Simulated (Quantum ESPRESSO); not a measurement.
Converging shifted k-point meshes: C (P3m1, 4 atoms in the cell)

```
C
1.0
    1.23369    -2.13681     0.00000
    1.23369     2.13681     0.00000
    0.00000     0.00000     6.73013
C
4
Direct
  0.00000   0.00000   0.25743
  0.00000   0.00000   0.75000
  0.33333   0.66667   0.25000
  0.66667   0.33333   0.75000
```

Method: PBEsol, GBRV 1.5 ultrasoft (PBESOL) pseudopotentials (plane waves; Quantum ESPRESSO).

Base settings: ecutwfc = 40 Ry; ecutrho = 200 Ry; occupations = smearing; smearing = gaussian; degauss = 0.0073499 Ry; potentials = {C: c_pbesol_v1.2.uspp.F.UPF}; K_POINTS = automatic 13 13 4 0 0 0; conv_thr = 1e-10 Ry; mixing_beta = 0.5.

Only quantities that move along the ladder and can be compared are tabulated.

The count of work is k-points × plane waves × bands × iterations; it is no time. Core times come from one kind of shared machine, to one figure; runs under 30 s give none.

The starting cell has typed, rounded lattice constants, without a prior relaxation at this level. Its lattice was rescaled by up to half a per cent. One atom was moved a little off its site on purpose.

| K_POINTS | free energy less the last step's (meV/atom) | pressure (GPa) | largest difference of a force vector from the last step's (eV/Å) | count of work / last | core time / last (rough) |
|---|---|---|---|---|---|
| automatic 3 3 1 1 1 1 | -80.74 | -4.00 | 0.024 | 0.0014 | – |
| automatic 4 4 2 1 1 1 | 3.86 | -2.61 | 0.009 | 0.0035 | – |
| automatic 5 5 2 1 1 1 | -5.11 | -2.78 | 0.002 | 0.0053 | – |
| automatic 6 6 2 1 1 1 | -4.17 | -2.78 | 0.003 | 0.0067 | – |
| automatic 7 7 2 1 1 1 | 1.02 | -2.74 | 0.002 | 0.0099 | – |
| automatic 7 7 3 1 1 1 | 1.21 | -2.73 | 0.001 | 0.014 | – |
| automatic 8 8 3 1 1 1 | 0.05 | -2.72 | 0.001 | 0.020 | – |
| automatic 9 9 3 1 1 1 | -1.09 | -2.74 | 0.001 | 0.025 | – |
| automatic 10 10 3 1 1 1 | 0.26 | -2.74 | 0.001 | 0.027 | – |
| automatic 11 11 4 1 1 1 | 0.24 | -2.72 | 0.000 | 0.042 | – |
| automatic 12 12 4 1 1 1 | -0.42 | -2.74 | 0.001 | 0.056 | 0.1 |
| automatic 13 13 4 1 1 1 | 0.05 | -2.74 | 0.000 | 0.058 | – |
| automatic 14 14 5 1 1 1 | 0.17 | -2.72 | 0.000 | 0.096 | 0.2 |
| automatic 16 16 5 1 1 1 | 0.00 | -2.74 | 0.000 | 0.11 | – |
| automatic 18 18 6 1 1 1 | -0.09 | -2.73 | 0.000 | 0.17 | 0.3 |
| automatic 20 20 7 1 1 1 | 0.07 | -2.73 | 0.000 | 0.24 | 0.3 |
| automatic 22 22 7 1 1 1 | -0.01 | -2.73 | 0.000 | 0.29 | 0.5 |
| automatic 24 24 8 1 1 1 | -0.02 | -2.73 | 0.000 | 0.43 | 0.6 |
| automatic 27 27 9 1 1 1 | -0.01 | -2.73 | 0.000 | 0.55 | 0.5 |
| automatic 30 30 10 1 1 1 | 0.00 | -2.73 | 0.000 | 0.75 | 1.0 |
| automatic 33 33 11 1 1 1 | 0.00 | -2.73 | 0.000 | 1.0 | 1 |

Coarsest K_POINTS that holds the free energy within 0.5 meV/atom of the last step, with all finer ones: automatic 10 10 3 1 1 1, at 0.027 of the last step's count of work; the step before is off by 1.1 meV/atom.

Coarsest K_POINTS that holds the pressure within 1 GPa of the last step, with all finer ones: automatic 4 4 2 1 1 1, at 0.0035 of the last step's count of work; the step before is off by 1.3 GPa.

Coarsest K_POINTS that holds the forces within 0.01 eV/Å of the last step, with all finer ones: automatic 4 4 2 1 1 1, at 0.0035 of the last step's count of work; the step before is off by 0.024 eV/Å.
